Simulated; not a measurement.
## TiN: response to strain

The reference is TiN in the rock salt structure (space group Fm-3m, No. 225; a = 4.233 Å; relaxed with 0.1 eV smearing).

Strains are applied to the cell and any free atomic positions relax.

Calculations: r2SCAN/PAW, no spin-orbit coupling.

Notes on the quantities. energy relative to the base: free energy F.

```json
[
 {"isotropic strain (%)": "-5.73", "energy relative to the base (meV/atom)": "311.4"},
 {"isotropic strain (%)": "-3.83", "energy relative to the base (meV/atom)": "?"},
 {"isotropic strain (%)": "-0.89", "energy relative to the base (meV/atom)": "6.4"},
 {"isotropic strain (%)": "0", "energy relative to the base (meV/atom)": "0.0"},
 {"isotropic strain (%)": "1.28", "energy relative to the base (meV/atom)": "12.4"}
]
```

**Question.** Fit ΔE = Aε² + Bε³ (ε in %) to the rows shown and predict the withheld row.

**Answer.** Least squares on the printed values gives A = 7.91 and B = -0.28 meV/atom (largest residual 0.1 meV/atom); this predicts 131.5 meV/atom, and the run gives 130.5 meV/atom, 1.0 lower.

Whether these cells are dynamically stable was not tested. All final runs are without spin polarisation. An odd electron count without spin: TiN.
